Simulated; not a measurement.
## KCl: response to strain

The reference is KCl in the rock salt structure (space group Fm-3m, No. 225; a = 6.381 Å). Axes: x, y, z lie along the cube axes.

Strains are applied to the cell and any free atomic positions relax.

Method: plane-wave PAW DFT at the PBE level (unnamed code 420 eV), without spin-orbit coupling.

Notes on the quantities. energy relative to the base: free energy F.

| case | band gap | energy relative to the base | volume per atom |
|---|---|---|---|
| base | 5.05 eV | 0 meV/atom | 32.48 Å³ |
| tensor shear ε_xy = +2.00 % | 5.00 eV | … | 32.47 Å³ |
| tensor shear ε_xy = +0.29 % | 5.04 eV | 0.0 meV/atom | 32.48 Å³ |
| tensor shear ε_xy = +1.71 % | … | +0.8 meV/atom | 32.47 Å³ |
| tensor shear ε_xy = +1.43 % | 5.02 eV | +0.5 meV/atom | 32.48 Å³ |
| tensor shear ε_xy = +0.86 % | 5.03 eV | +0.2 meV/atom | 32.48 Å³ |
| tensor shear ε_xy = +0.57 % | 5.04 eV | +0.1 meV/atom | 32.48 Å³ |
| tensor shear ε_xy = +1.14 % | 5.02 eV | +0.3 meV/atom | 32.48 Å³ |

**Question.** Some entries are withheld; estimate them.

**Answer.** 
- tensor shear ε_xy = +2.00 %, energy relative to the base: +1.1 meV/atom
- tensor shear ε_xy = +1.71 %, band gap: 5.01 eV

Whether these cells are dynamically stable was not tested.
